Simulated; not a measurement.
**Effect of 1 layer on AlRh**

The parent structure is AlRh in the CsCl type structure (space group Pm-3m, No. 221; a = 2.9721 Å; a cell from a computed database, its experimental status unchecked). Axes: x, y, z lie along the cube axes.

Now apply this change: a free-standing slab of 1 layer (2 atoms, 2 a layer) is cut normal to [110], with 15 Å of vacuum and the in-plane cell held at bulk; symmetry makes the forces on both atoms zero, so they kept their bulk positions.

Method: PBEsol, without spin-orbit coupling. k-mesh 16×11×1 (Γ-centred); smearing 0.05 eV (Fermi–Dirac), for the changed cell.

Layer's space group (with vacuum): Pmmm (No. 47)
Shortest interatomic distance: 2.574 Å (base 2.574 Å)
Band gap: zero (base zero)

Cost of the whole job for the changed cell (relaxation, final SCF and bands): roughly 20 core-seconds.

Stability against distortions was not tested. The final runs are not spin-polarised. The layer, unlike bulk AlRh, has a high density of states at the Fermi level and may be magnetic at this level.
